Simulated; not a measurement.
The reference is BN in the h-BN type structure (space group P6_3/mmc, No. 194; a = 2.506 Å, c = 6.615 Å; layered, stacked along the Cartesian z axis).

The values are results of PBE-D3(BJ)/PAW, spin-orbit coupling left out, not measurements.

For the base:

| Property | Result |
|---|---|
| Smallest direct gap | 4.64 eV |

Now apply this change: an isotropic linear strain of +0.95 %, atoms relaxed at fixed cell.

Task: Estimate the effect on the smallest direct gap and the mean deformation potential ΔEg/Δln V of the fundamental gap Eg, which is indirect.

Result: The smallest direct gap falls by 0.07 eV, from 4.64 eV to 4.57 eV; the mean deformation potential ΔEg/Δln V of the indirect fundamental gap comes out as -1.1 eV.

Whether these cells are dynamically stable was not tested.
